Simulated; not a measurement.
Consider the formation energy of Ca2SiO2 (P4/nbm) from the elements. Reaction: Si (diamond) + 2 Ca (fcc) + O2 (gas) → Ca2SiO2 (P4/nbm). The sign is products less reactants. The value is per atom of the solid.

Ca2SiO2 (P4/nbm), 20 atoms in the cell; this is a structure built by hand that this text hasn't matched to a measured one, k-point mesh 5×5×5 on the run's own vectors.
```
CELL_PARAMETERS angstrom
      7.14610     0.00005    -0.00002
      0.00005     7.14607     0.00006
     -0.00002     0.00006     7.94762
ATOMIC_POSITIONS crystal
  Ca 0.31064 0.18958 0.22154
  Ca 0.18892 0.31131 0.77821
  Ca 0.18892 0.68959 0.22153
  Ca 0.31064 0.81130 0.77821
  Ca 0.81065 0.31132 0.22154
  Ca 0.68893 0.18958 0.77822
  Ca 0.68892 0.81132 0.22154
  Ca 0.81065 0.68957 0.77822
  Si 0.99979 0.00047 0.99987
  Si 0.49979 0.50047 0.99987
  Si 0.49979 0.00044 0.49987
  O  0.62358 0.87666 0.63391
  O  0.37609 0.12423 0.63398
  O  0.62353 0.12417 0.36575
  O  0.37596 0.87668 0.36586
  Si 0.99978 0.50045 0.49988
  O  0.12348 0.62421 0.63400
  O  0.87598 0.37665 0.63389
  O  0.87604 0.62419 0.36577
  O  0.12361 0.37670 0.36584
```

Si (diamond, Fd-3m), 2 atoms in the cell, k-point mesh 10×10×10 on the run's own vectors. Conventional cell: a = b = c = 5.4700 Å, α = β = γ = 90.00°.

Ca (fcc, Fm-3m), 1 atom in the cell, k-point mesh 18×18×18 on the run's own vectors. Conventional cell: a = b = c = 5.526 Å, α = β = γ = 90.00°.

An isolated O2 molecule (triplet) in a box of 11 × 11 × 13 Å.

All numbers come from an electronic-structure code, plane waves with PAW, the program's default PAW set, cutoff 420 eV. The structures are at rest with PBE; other levels are single points on them. HSE06 runs on coarser k-point meshes, mended by the PBE difference between the two meshes. Some cells are metallic or hold partly filled levels, where a hybrid on a coarse mesh is less sure. Neutral cells; Fermi-Dirac smearing of at most 0.10 eV in the solids, energies taken to zero width. The lattices are those relaxed with PBE, so at other levels the solids can be strained, which adds to the spread. Larger cells are relaxed on a coarser mesh till forces fall under 0.03 eV/Å, which some starts already meet. A dispersion term (D3(BJ), or D4 for r2SCAN) was computed beside these levels and is taken off wherever the name lacks it. Nuclei at rest; no vibrational terms. The structures are the rest points that the relaxations reached, not proven lowest.

**Question.** Estimate the value that PBE returns for this input.

**Answer.** -2.18 eV/atom, for Si (diamond) + 2 Ca (fcc) + O2 (gas) → Ca2SiO2 (P4/nbm).

**Question.** List the value at the remaining levels and say how far they part.

**Answer.** 
```
Functional  value (eV/atom)  less PBE
----------  ---------------  --------
HSE06                 -2.26     -0.08
```

The levels shown span 0.08 eV/atom, from HSE06 (-2.26) to PBE (-2.18).
